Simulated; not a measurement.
## Zn(Sn,Si)P2: Sn₃Zn₄P₈Si

A 16-atom cell of Zn(Sn,Si)P2 started in the chalcopyrite structure, site fractions Sn 0.750, Si 0.250, short-range order -0.33 among the nearest mixed sites of the first mixed sublattice (0 is random, a negative value favours unlike neighbours), space group P-4 at the end, an ordered arrangement that its symmetry holds.

All values below come from PBE (plane waves to 420 eV, PAW). Spin–orbit coupling is left out. Its k-point mesh 4×4×2, Fermi–Dirac width 0.01 eV.

```
Quantity                                                                                         Value
--------------------------------------------------------  --------------------------------------------
volume per atom                                                                               22.21 Å³
P–Zn bonds (within 1.22 times the sum of covalent radii)  2.400 Å on average, from 2.387 to 2.417 (16)
P–Sn bonds (within 1.22 times the sum of covalent radii)  2.534 Å on average, from 2.525 to 2.541 (12)
P–Si bonds (within 1.22 times the sum of covalent radii)   2.296 Å on average, from 2.296 to 2.296 (4)
PBE gap over the mesh and listed points off it                                                 1.08 eV
```

```
CELL_PARAMETERS angstrom
      5.62930     0.00000     0.00000
      0.00000     5.62930     0.00000
      0.00000     0.00000    11.21479
ATOMIC_POSITIONS crystal
  Zn 0.00000 0.00000 0.00000
  Zn 0.50000 0.50000 0.50000
  Zn 0.00000 0.50000 0.24150
  Zn 0.50000 0.00000 0.75850
  Sn 0.00000 0.00000 0.50000
  Si 0.50000 0.50000 0.00000
  Sn 0.50000 0.00000 0.24246
  Sn 0.00000 0.50000 0.75754
  P  0.27160 0.24746 0.62919
  P  0.75201 0.72992 0.11220
  P  0.72992 0.24799 0.88780
  P  0.24746 0.72840 0.37081
  P  0.24799 0.27008 0.11220
  P  0.72840 0.75254 0.62919
  P  0.75254 0.27160 0.37081
  P  0.27008 0.75201 0.88780
```
